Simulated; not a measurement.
The reference is Mo in the bcc (W type) structure (space group Im-3m, No. 229; relaxed with 0.1 eV smearing).

```xyz
1
Lattice="-1.5806 1.5806 1.5806 1.5806 -1.5806 1.5806 1.5806 1.5806 -1.5806" Properties=species:S:1:pos:R:3 pbc="T T T"
Mo     0.0000     0.0000     0.0000
```

Cartesian axes are those of the cell as printed.

All numbers come from an electronic-structure code, PBE, PAW, cutoff 420 eV, no spin-orbit coupling.

Before the change:

Pressure: 0.0 GPa

It is then changed as follows: biaxial strain −1.50 %, plane normal [001], relaxed out of plane (Cartesian); in-plane vectors clamped, the third vector and the atoms free.

What does the calculation give for the out-of-plane strain after the change?

The out-of-plane strain is +1.10 %.

Estimate the effect on the pressure.

The pressure (mean of the normal stresses, compression positive) goes from zero to 5.3 GPa.

How does this affect the energy relative to the base?

The energy goes up by 12 meV/atom.

Whether these cells are dynamically stable was not tested. The final runs are not spin-polarised.
